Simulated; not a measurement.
Step 4 of a relaxation of a melt-quenched model of amorphous silicon oxynitride (Si24O36N8). It is a model cell: composition and starting density were chosen by hand, and all elements were melted together.

```xyz
68
Lattice="9.7051 0.0000 0.0000 0.0000 9.7051 0.0000 0.0000 0.0000 9.7051" Properties=species:S:1:pos:R:3 pbc="T T T"
Si     9.5829     9.3706     6.3200
Si     1.3650     6.5449     2.9887
Si     9.8371     5.8642     0.3903
Si     7.3563     7.6333     5.9119
Si     2.6294     1.8522     2.0607
Si     0.4752     1.6591     4.0752
Si     6.4255     8.3355     3.5030
Si     5.5677     1.1071     1.9614
Si     8.9309     0.4679     9.0754
Si     3.6428     7.6743     4.6272
Si     6.9736     2.6648     9.6178
Si     4.2683     0.9740     9.6447
Si     4.5201     4.7508     5.1595
Si     1.7848     1.0832     7.8729
Si     9.5386     6.0801     7.1355
Si     6.3533     3.8584     2.6841
Si     8.0522     6.0684     3.6480
Si     4.9339     6.4405     9.4081
Si     6.6312     4.5714     7.3818
Si     7.5209     7.6200     0.8976
Si     4.5595     7.4985     6.8555
Si     9.6740     2.7145     1.2549
Si     3.7342     4.7892     2.2308
Si     1.6460     3.6803     6.1302
O      5.6305     5.3537     8.4173
O      1.0053     6.8392     1.4059
O      2.0045     1.3501     3.4750
O      6.1688     7.7502     7.0850
O      3.1789     3.8030     5.5347
O      8.2813     6.3023     0.3317
O      6.9811     8.9430     4.9293
O      1.4491     0.0777     6.6406
O      3.4032     0.9305     8.3260
O      7.7572     4.5126     3.1160
O      2.3856     5.2674     2.9897
O      1.6515     2.6807     7.4920
O      5.7721     4.1758     6.0496
O      8.1363     5.2322     7.3829
O      1.4513     2.0897     0.9828
O      8.6015     0.4547     7.4481
O      6.3514     9.5036     2.3627
O      8.2937     8.9353     0.2388
O      3.4807     3.2285     1.8056
O      4.8406     7.8940     3.5505
O      9.8446     4.3171     0.9609
O      2.2172     7.7101     3.7949
O      0.8742     0.4094     9.0630
O     -0.0064     6.1947     3.7440
O      0.6746     2.8831     5.0997
O      9.3116     2.2138     2.7878
O      9.4774     0.3625     4.8017
O      6.8357     3.1043     8.0849
O      0.9107     5.1391     6.2935
O      0.6577     6.1026     8.5782
O      6.5134     3.8135     1.0118
O      5.9803     7.5088     0.3347
O      3.8495     8.7063     5.9290
O      3.9596     7.3449     8.3988
O      6.0591     2.2463     3.0022
O      4.0730     5.6630     0.8784
N      8.5303     1.9917     0.1669
N      4.0544     6.3289     5.6467
N      4.9761     4.6679     3.4123
N      7.5008     7.3484     2.5866
N      3.8352     0.7045     1.5522
N      9.0702     7.7079     6.5481
N      5.8381     1.3834     0.2135
N      7.1627     6.2806     5.0062
```

All values below come from PBE, scalar-relativistic without spin-orbit coupling (plane waves to 420 eV, PAW). Sampling: the zone centre alone; Fermi-Dirac width 0.02 eV; no spin polarisation.

Give the forces on the atoms.


```tsv
atom	Fx	Fy	Fz
Si1	-0.11	0.15	0.08
Si2	0.06	0.11	-0.05
Si3	-0.02	0.03	0.18
Si4	-0.08	-0.07	0.26
Si5	0.16	-0.23	0.02
Si6	0.09	-0.03	-0.21
Si7	0.07	-0.59	0.04
Si8	-0.15	-0.33	0.08
Si9	-0.07	-0.16	0.32
Si10	0.12	0.19	-0.09
Si11	-0.18	0.03	0.07
Si12	-0.38	-0.15	-0.25
Si13	0.07	-0.01	-0.12
Si14	0.14	0.04	-0.07
Si15	0.04	-0.11	0.11
Si16	-0.08	-0.12	0.14
Si17	-0.03	-0.20	-0.30
Si18	-0.16	0.02	-0.01
Si19	0.11	-0.08	0.10
Si20	-0.04	0.04	-0.08
Si21	-0.29	0.15	0.05
Si22	-0.15	0.00	-0.11
Si23	-0.07	0.01	-0.09
Si24	0.09	-0.07	-0.13
O25	-0.04	0.04	-0.02
O26	0.04	-0.14	-0.01
O27	-0.03	0.12	-0.02
O28	0.20	-0.02	-0.13
O29	-0.09	0.04	0.03
O30	0.07	-0.14	0.03
O31	0.19	0.10	0.00
O32	0.08	-0.04	0.01
O33	-0.08	-0.03	0.21
O34	0.10	0.07	0.14
O35	-0.05	0.02	-0.02
O36	0.06	-0.01	-0.07
O37	-0.02	-0.03	0.01
O38	-0.05	0.02	-0.25
O39	-0.07	-0.02	0.04
O40	0.03	0.02	-0.04
O41	0.21	0.47	-0.06
O42	-0.07	0.16	-0.19
O43	0.08	0.17	0.17
O44	-0.19	0.14	-0.18
O45	0.00	0.04	-0.06
O46	-0.02	-0.02	0.13
O47	0.07	0.02	-0.04
O48	0.04	-0.18	0.06
O49	-0.13	0.07	0.11
O50	0.02	0.01	0.02
O51	0.01	0.03	0.04
O52	-0.03	0.12	-0.07
O53	0.03	-0.01	0.16
O54	-0.01	0.09	-0.09
O55	0.01	0.03	0.09
O56	-0.06	0.09	0.04
O57	-0.03	-0.08	0.04
O58	0.15	-0.23	-0.10
O59	-0.09	0.22	-0.19
O60	0.10	0.09	0.02
N61	0.28	-0.11	0.05
N62	0.12	-0.16	0.03
N63	0.06	0.06	0.14
N64	0.07	-0.08	0.15
N65	-0.11	0.12	0.12
N66	-0.30	-0.07	-0.37
N67	0.36	0.17	-0.08
N68	-0.03	0.25	0.22
```
(forces in eV/Å)
